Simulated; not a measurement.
The reference is CuI in the wurtzite structure (space group P6_3mc, No. 186; a = 4.187 Å, c = 6.898 Å).

Levels (PAW): PBEsol (420 eV, no SOC); PBEsol+SOC (420 eV, spin-orbit coupling included).

The geometry is relaxed with PBEsol.

PBEsol hole masses at Γ (two bands degenerate at the top): 1.3 mₑ along c for both; 0.18 and 1.5 mₑ across
PBEsol valence-band top at Γ: 0.00, 0.00, -0.09 eV
PBEsol lowest conduction level above the VBM at special points: Γ 1.22 eV; A 2.35 eV; L 2.42 eV; M 2.55 eV

Task: How does going to PBEsol+SOC change the hole mass, valence-band top at Γ and lowest conduction level above the VBM at special points?

Result: The two degenerate bands split, and the hole mass of the top one becomes 1.2 mₑ along c, 0.24 mₑ across (at Γ); the valence-band top at Γ (three highest Kramers pairs, from the VBM) goes from 0.00, 0.00, -0.09 eV to 0.00, -0.06, -0.52 eV; the lowest conduction level above the VBM at special points changes from Γ 1.22 eV; A 2.35 eV; L 2.42 eV; M 2.55 eV to Γ 1.05 eV; A 2.18 eV; L 2.24 eV; M 2.37 eV.

Single points use the geometry relaxed with PBEsol. Differences between runs with and without spin-orbit coupling are approximate. Spin-orbit coupling, missing from the scalar runs, can matter with I. The levels and masses belong to the bands next to the band gap. Effective masses come from finite differences of ±0.01 Å⁻¹. Stability against distortions was not tested. The runs without spin-orbit coupling are not spin-polarised. This is not the structure that CuI has at room temperature and ambient pressure.
